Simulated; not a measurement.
MgB2 (AlB2 type), cell Mg24B48, at 600 K and a fixed volume of 9.70 Å³/atom (total pressure 2.0 GPa in the classical run, on this k-sampling). Level of theory: PBE (plane waves, PAW). k-points: one point, (1/4, 1/4, 1/4). The nuclei were sampled twice by Langevin dynamics: as classical particles (1.9 ps), and as quantum particles by path-integral MD with a ring of 5 beads (0.5 ps). The classical run's thermal shifts were scaled from its mean of 606 K to the target; the quantum run's, whose ring centres averaged 587 K, were not scaled. k_BT = 51.7 meV.

```json
[
 {"quantity": "kinetic energy of the nuclei (meV/atom)", "classical nuclei": "78", "quantum nuclei": "87"},
 {"quantity": "potential energy above the static lattice (meV/atom)", "classical nuclei": "69 ± 1", "quantum nuclei": "77 ± 1"},
 {"quantity": "pressure above the static lattice's (GPa)", "classical nuclei": "3.59 ± 0.06", "quantum nuclei": "3.93 ± 0.04"},
 {"quantity": "U_iso of B (mean-square displacement along one axis)", "classical nuclei": "0.0057 Å²", "quantum nuclei": "0.0059 Å²"},
 {"quantity": "U_iso of Mg (mean-square displacement along one axis)", "classical nuclei": "0.0078 Å²", "quantum nuclei": "0.0078 Å²"},
 {"quantity": "B-B bond: mean and spread (Å)", "classical nuclei": "1.790, 0.091", "quantum nuclei": "1.790, 0.094"}
]
```

Quantum less classical: total energy +18 ± 1 meV/atom, pressure +0.34 ± 0.08 GPa. The beads spread about their centres by 0.04 Å (B), 0.03 Å (Mg) rms. U_iso has statistical errors of about 0.0001 Å² (B) and 0.0002 to 0.0003 Å² (Mg), so these short runs don't resolve how quantum motion changes it. Sizes and k-sampling are small, so the differences in energy and pressure are more reliable than the absolute values.
